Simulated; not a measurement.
Hf vacancy in metastable polar orthorhombic HfO2: one set of geometries, relaxed with PBE, evaluated (PAW, plane waves to 420 eV, 500 eV under r2SCAN) with PBE, r2SCAN.

Set-up: 96-site cell; 2×2×2 shifted k-points; start: the Hf site; no spin–orbit coupling; not converged in cell size; flagged in the runs: a host whose relaxation on this sampling wasn't shown to rest, a strain field that reaches the edge of the cell.

| quantity | PBE | r2SCAN |
|---|---|---|
| host gap (eV) | 4.36 | … |
| neutral formation energy against hcp Hf (eV) | 15.86 | … |
| largest moment on one atom at charge 0 (μB) | 0.63 | … |

**Question.** Given the lower rungs, what does r2SCAN give?

**Answer.** 
- host gap (eV), r2SCAN: 4.88
- neutral formation energy against hcp Hf (eV), r2SCAN: 17.16
- largest moment on one atom at charge 0 (μB), r2SCAN: 0.71

The program is a first-principles code.
